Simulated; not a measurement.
The parent structure is BAs in the zinc blende structure (space group F-43m, No. 216).

```xyz
2
Lattice="0.0000 2.3920 2.3920 2.3920 0.0000 2.3920 2.3920 2.3920 0.0000" Properties=species:S:1:pos:R:3 pbc="T T T"
As     3.5879     3.5879     3.5879
B      0.0000     0.0000     0.0000
```

The other end (x = 1) is BP in the zinc blende structure (space group F-43m, No. 216): 11.67 Å³/atom, gap 1.41 eV.

Calculations: unnamed code, r2SCAN, PAW, cutoff 500 eV, no spin-orbit coupling.

P replaces a fraction x of As; each row is one arrangement (x, atoms in the cell, starting space group or random), fully relaxed.

One change was made to it. Results:

```csv
quantity,base,after
band gap,1.38 eV,1.31 eV
"valence-band top at Γ (three highest levels, from the VBM)","0.00, 0.00, 0.00 eV","0.00, -0.08, -0.08 eV"
deviation of the volume from the linear (Vegard-type) interpolation,–,-0.3 %
"gap character (in this cell's own zone, which can be folded)",–,"indirect, Γ → G₀–X (50 % along)"
```

**Question.** Name the change that was made.
(A) x(P) = 0.25, 8 atoms, P-4m2
(B) x(P) = 0.667, 6 atoms, I-4m2
(C) x(P) = 0.333, 6 atoms, Imm2

**Answer.** C, x(P) = 0.333, 6 atoms, Imm2. For comparison, the band gap in the other runs: x(P) = 0.25, 8 atoms, P-4m2 gives 1.12 eV; x(P) = 0.667, 6 atoms, I-4m2 gives 1.25 eV.

Each cell is one ordered arrangement of few atoms, which overstates ordering effects compared with a random alloy. Stability against distortions was not tested. k-point labels follow each cell's own Brillouin zone.
